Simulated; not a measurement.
Start from ZnO in the wurtzite structure (space group P6_3mc, No. 186).

```
ZnO
1.0
    3.27960     0.00000     0.00000
   -1.63980     2.84021     0.00000
    0.00000     0.00000     5.29330
Zn O
2 2
Direct
  0.66667   0.33333   0.00215
  0.33333   0.66667   0.50215
  0.66667   0.33333   0.62305
  0.33333   0.66667   0.12305
```

Cartesian axes are those of the cell as printed.

The values are results of PBE (plane waves to 420 eV, PAW, no SOC), not measurements.

Before the change:

Electron mass: 0.14 mₑ (at Γ)
Shortest interatomic distance: 1.999 Å

Now apply this change: uniaxial strain ε_xx = −3.46 %, all other strain components held at zero; the atoms relax in the strained cell.

Problem. What does the calculation give for the electron mass, shortest interatomic distance and largest internal atomic displacement after the change?

Solution. The electron mass becomes 0.14 mₑ along x, 0.15 mₑ along y, 0.14 mₑ along z (at Γ) (base: 0.14 mₑ (at Γ)); the shortest interatomic distance decreases by 0.024 Å to 1.975 Å; the largest internal atomic displacement comes out as 0.025 Å.

The levels and masses belong to the bands next to the band gap. Masses are band curvatures over ±0.01 Å⁻¹ around the edge. Stability against distortions was not tested.

The program is an electronic-structure code.
